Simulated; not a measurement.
Au on the 1x1 (100) surface of monoclinic HfO2 (cut with top plane 2 O), one in a 1x1 cell, started at the site 'top O'

Host crystal: monoclinic HfO2, with a band gap (PBE, scalar-relativistic without spin-orbit coupling).

The numbers are results of PBE (plane waves to 420 eV, PAW), not measurements.

Slab: 25 atoms, 9.3 Å thick at the start under the adsorbate (thin: gaps and levels are the slab's own); k 4x4x1, smearing 0.01 eV, dipole-corrected; 12 atoms held, the rest relaxed; no symmetry held; spin-polarised, ending with about 1.0 μB a cell; orders that need a larger cell were not tried, no spin-orbit, no U, no dispersion correction. At the end its closest neighbours are one O and, farther off, one Hf. In PBE it is, or lies within 0.03 eV of, the lowest of the starts that converged.

```
Property                                                                                                                                                          Result
--------------------------------------------------------------------------------------  --------------------------------------------------------------------------------
adsorption energy against an atom of fcc Au                                                                                                                42.9 kcal/mol
gap of the slab on its k-mesh                                                                                                                                    0.50 eV
highest filled level below the top vacuum level                                                                                                                  5.55 eV
change of the step from the bottom to the top vacuum level, against the clean slab                                                                              -0.43 eV
energy released by relaxation                                                                                                                                    1.14 eV
height of the binding atom over the mean of the host atoms within 0.3 Å of the top one                                                                          102.1 pm
magnetic moment of the cell                                                                                                                                      1.00 μB
nearest host atoms of the binding atom                                                                                            O at 2.20 Å, Hf at 2.83 Å, O at 3.13 Å
largest move of a host atom                                                                                                                                       0.14 Å
caution                                                                                 the clean host was not checked against rearrangement in a larger or rattled cell
note                                                                                                     in the relaxation the adsorbate left its starting site by 2.1 Å
cost                                                                                                                                             roughly 60 core-minutes
```

A negative adsorption energy means that the adsorbate is more stable on the surface than in its reference.
